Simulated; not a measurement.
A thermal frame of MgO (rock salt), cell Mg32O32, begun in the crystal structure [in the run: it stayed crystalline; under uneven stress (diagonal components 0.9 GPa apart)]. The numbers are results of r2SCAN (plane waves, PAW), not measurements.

```
Item                                               Value
-----------------  -------------------------------------
plane-wave cutoff                                 500 eV
k-points                                          Γ only
spin               not polarised; no spin-orbit coupling
```

A check of the k-sampling: on the last frame of the same run a denser mesh moved the r2SCAN forces by 0.008 eV/Å rms, the static pressure by 0.03 GPa and the free energy by -7 meV/atom.

```xyz
64
Lattice="8.6736 0.0000 0.0000 0.0000 8.6736 0.0000 0.0000 0.0000 8.6736" Properties=species:S:1:pos:R:3:forces:R:3 pbc="T T T"
O     1.8317    0.1903   -0.0188   0.407   1.939   0.056
O     1.9968    2.2837    2.5097   2.360   0.019  -5.793
O    -0.0252    0.3344    2.0500  -1.209  -2.203   1.327
O    -0.2880    2.5549    0.3856   1.530  -0.350  -4.071
Mg   -0.4694    0.0875   -0.0346   2.167   1.893   0.521
Mg   -0.4162    2.3360    2.1747   1.928  -0.069   1.258
Mg    1.9657    0.3225    2.2857   0.177  -1.302   0.054
Mg    2.0468    2.2834   -0.1526  -0.601  -0.352   1.066
O     2.2633   -0.0138    4.3435  -1.576   2.469   0.064
O     1.9690    2.6944    6.2682  -0.154  -2.567   1.818
O    -0.5044    0.3748    6.3497   3.161  -1.161   1.361
O    -0.0594    2.5540    4.0838  -3.395  -1.532   2.111
Mg   -0.3692    0.0120    4.1067  -0.694   3.474   1.263
Mg    0.0121    2.5658    6.6265  -2.785  -0.587  -0.473
Mg    1.7890    0.1736    6.2093   0.775   0.174   1.585
Mg    1.7392    2.4913    4.1824   1.244   0.999   4.815
O     1.8479    4.7317    0.3076   3.638  -1.305  -1.411
O     2.1504    6.8105    2.4106  -1.208   0.570  -1.905
O    -0.2840    4.7757    2.1951  -0.587  -0.754  -0.471
O    -0.1314    6.5987   -0.0757  -0.631   2.303   1.095
Mg    0.0654    4.4629    0.1262  -2.626   1.147   0.496
Mg    0.0818    6.7730    2.1671  -0.506  -1.319  -0.938
Mg    2.2480    4.2979    2.1350  -2.121   1.330   1.000
Mg    2.0118    6.8949   -0.0559   0.033  -0.558   0.574
O     1.5865    4.6117    3.9499   3.744   0.221   2.349
O     1.9499    6.8430    6.5530  -0.478  -0.393  -0.210
O    -0.0507    4.6929    6.6579  -0.338  -1.433  -0.095
O    -0.1763    6.9152    4.6319   0.534  -1.516  -1.839
Mg   -0.2364    4.5326    4.2011  -0.640  -0.083   0.278
Mg   -0.0503    6.7747    6.6310  -1.459  -0.815  -0.697
Mg    2.0047    4.6059    6.4943  -0.008   1.483  -0.351
Mg    1.7553    6.8183    4.3502   2.536  -2.317   0.007
O     6.1891    0.3686    0.1881   0.483  -2.915   0.351
O     6.4140    2.3900    2.3293  -2.632  -0.104  -0.466
O     4.2900    0.3552    2.3519  -2.852  -0.293   0.773
O     4.1437    2.4226    0.0200  -2.197  -0.363   0.316
Mg    4.1495    0.3909    0.5267  -1.095  -1.812  -4.390
Mg    4.0136    2.2921    2.5945   1.677   0.415  -0.713
Mg    6.0611    0.1022    2.2108   3.616   0.393   1.218
Mg    6.0491    2.2562    0.0715   2.125   2.093   1.207
O     6.2321    0.2519    4.3270   1.030  -0.702  -0.527
O     6.5789    2.1667    6.9574  -1.418   2.595  -2.635
O     4.1295    0.2328    6.6272  -0.172   0.459  -0.934
O     4.2464    2.5106    4.4745  -0.236   0.015   0.655
Mg    4.3210   -0.0527    4.4889  -1.296   0.174  -0.214
Mg    4.0420    2.3095    6.4981   0.426   0.576  -0.373
Mg    6.1401    0.2080    6.7639   0.593  -0.204  -1.474
Mg    6.3464    2.5035    4.4347   0.311  -1.701  -0.130
O     5.8814    4.9329    0.1764   2.806  -2.503  -0.798
O     6.5354    6.6273    2.2181  -1.099   2.005   1.056
O     4.3624    4.4663    2.2777  -2.351  -0.472  -0.031
O     3.9705    6.8367    0.0969   0.580   0.379   0.850
Mg    4.0736    4.5810    0.0387  -0.537   0.541  -0.767
Mg    4.1181    6.4367    2.1373  -0.155   1.395   0.314
Mg    6.3695    4.4090    2.1599   0.306   1.106  -0.641
Mg    6.5333    6.6916    0.2057  -1.473  -0.720  -0.590
O     6.3625    4.4222    4.5996   0.434   1.131  -0.975
O     6.2190    6.5867    6.3558   0.707   1.778   1.593
O     4.0056    4.6676    6.6841  -0.159  -1.214  -0.273
O     4.0018    6.4773    4.5732   0.703   1.284  -1.973
Mg    4.1764    4.5652    4.2344   0.486   0.163   2.395
Mg    3.9866    6.7983    6.4992   1.254  -0.890   1.230
Mg    6.3075    4.6116    6.6447  -0.465   0.436   0.443
Mg    6.6295    6.6462    4.3801  -2.623  -0.451   0.658
```

### Question
At which temperature was this frame sampled?
A. 1380 K
B. 2350 K
C. 810 K
D. 4000 K

### Answer
B, 2350 K. The rms force component is 1.55 eV/Å.
